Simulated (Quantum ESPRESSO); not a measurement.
A self-consistent single point of ZrNi (Cmcm, 4 atoms in the cell) with Quantum ESPRESSO.

Computed with LDA (PZ), GBRV 1.5 ultrasoft (LDA) pseudopotentials (plane waves; Quantum ESPRESSO).

```
CELL_PARAMETERS angstrom
      1.63125     5.02112     0.00000
     -1.63125     5.02112     0.00000
      0.00000     0.00000     4.03723
ATOMIC_POSITIONS crystal
  Zr 0.36217 0.36217 0.75000
  Zr 0.63783 0.63783 0.25000
  Ni 0.08317 0.08317 0.75000
  Ni 0.91683 0.91683 0.25000
```

Reference input (self-consistent single point, DFT, LDA (PZ), plane waves, GBRV 1.5 ultrasoft (LDA) pseudopotentials): ecutwfc = 50 Ry; ecutrho = 400 Ry; occupations = smearing; smearing = gaussian; degauss = 0.019992 Ry; potentials = {Zr: zr_lda_v1.uspp.F.UPF, Ni: ni_lda_v1.4.uspp.F.UPF}; K_POINTS = automatic 7 7 5 0 0 0; conv_thr = 1e-10 Ry; mixing_beta = 0.7. This run's input differs from it in these lines:

```diff
@@ -17,5 +17,3 @@
   ecutrho = 400
-  occupations = 'smearing'
-  smearing = 'gaussian'
-  degauss = 0.019992
+  occupations = 'tetrahedra'
 /
```

Output (repeated stretches shortened):

```
     Self-consistent Calculation

     iteration #  1     ecut=    50.00 Ry     beta= 0.70

     negative rho (up, down):  1.098E-01 0.000E+00

     total energy              =    -820.80894971 Ry
     estimated scf accuracy    <      87.18134907 Ry

     iteration #  2     ecut=    50.00 Ry     beta= 0.70

     negative rho (up, down):  9.654E-02 0.000E+00

     total energy              =    -868.55904124 Ry
     estimated scf accuracy    <     242.84579841 Ry

     iteration #  3     ecut=    50.00 Ry     beta= 0.70

     negative rho (up, down):  1.149E-01 0.000E+00

     total energy              =    -886.80661222 Ry
     estimated scf accuracy    <      35.24703328 Ry

   [... 28 blocks of this kind left out ...]

     iteration # 32     ecut=    50.00 Ry     beta= 0.70

     negative rho (up, down):  1.225E-01 0.000E+00

     total energy              =    -885.12939610 Ry
     estimated scf accuracy    <          6.3E-10 Ry

     iteration # 33     ecut=    50.00 Ry     beta= 0.70

     negative rho (up, down):  1.225E-01 0.000E+00
     End of self-consistent calculation

     the Fermi energy is    15.6062 ev

!    total energy              =    -885.12939610 Ry
     estimated scf accuracy    <          4.5E-12 Ry

     convergence has been achieved in  33 iterations

     negative rho (up, down):  1.225E-01 0.000E+00

     Forces acting on atoms (cartesian axes, Ry/au):

     atom    1 type  1   force =     0.00000000    0.00154500    0.00000000
     atom    2 type  1   force =     0.00000000   -0.00154500    0.00000000
     atom    3 type  2   force =     0.00000000   -0.00343705    0.00000000
     atom    4 type  2   force =     0.00000000    0.00343705    0.00000000

     Total force =     0.005329     Total SCF correction =     0.000001

     negative rho (up, down):  1.225E-01 0.000E+00
          total   stress  (Ry/bohr**3)                   (kbar)     P=      -76.34
  -0.00051599   0.00000000   0.00000000          -75.91        0.00        0.00
   0.00000000  -0.00056234   0.00000000            0.00      -82.72        0.00
   0.00000000   0.00000000  -0.00047848            0.00        0.00      -70.39

   JOB DONE.
```

The run converged in 33 iterations. Against the reference run the free energy rises by 12.7 meV/atom, the pressure goes from -7.50 to -7.63 GPa and the largest force goes from 0.116 to 0.088 eV/Å. The energies aren't quite alike: the reference's free energy includes the entropy term of the Gaussian smearing, which lowers it, and the tetrahedron run has no such term. Quantum ESPRESSO also warns that forces and stresses with tetrahedra aren't recommended, so their changes here needn't be improvements.

The starting cell comes from a database of computed structures (which also holds hypothetical and non-ambient phases and stackings), without a prior relaxation at this level. Spin polarisation is off. With a pressure of about -8 GPa the cell is away from its equilibrium volume at this level.

Cost on one core of a shared machine: roughly 5 min.
